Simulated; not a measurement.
The parent structure is YOF (space group R-3m, No. 166; a = 3.820 Å, c = 19.110 Å (hexagonal axes)).

(Cell as relaxed with PBE.)

Levels (PAW): PBE (420 eV, no SOC); PBEsol (420 eV, no SOC).

Each level relaxes its own structure.

| base | PBE | PBEsol |
|---|---|---|
| volume per atom | 13.41 Å³ | 12.90 Å³ |
| lattice parameter a | 3.820 Å | 3.774 Å |
| band gap | 4.99 eV | 4.96 eV |

Now apply this change: cell and atoms relaxed at a pressure of 22.5 GPa.

```tsv
quantity	PBE	PBEsol
c/a ratio	4.954	…
lattice parameter a	3.672 Å	…
```

### Question
Given the PBE results, estimate those of PBEsol.

### Answer

- c/a ratio, PBEsol: 4.946
- lattice parameter a, PBEsol: 3.637 Å

PBE's c/a ratio lies 0.008 above PBEsol's; PBE's lattice parameter a lies 0.0342 Å above PBEsol's (0.9 %). Neither level is exact; PBEsol is the comparison here, not a measurement.

Load acts through the strain it causes; cell and atoms are relaxed under it. Stability against distortions was not tested. Competing high-pressure phases were not computed.
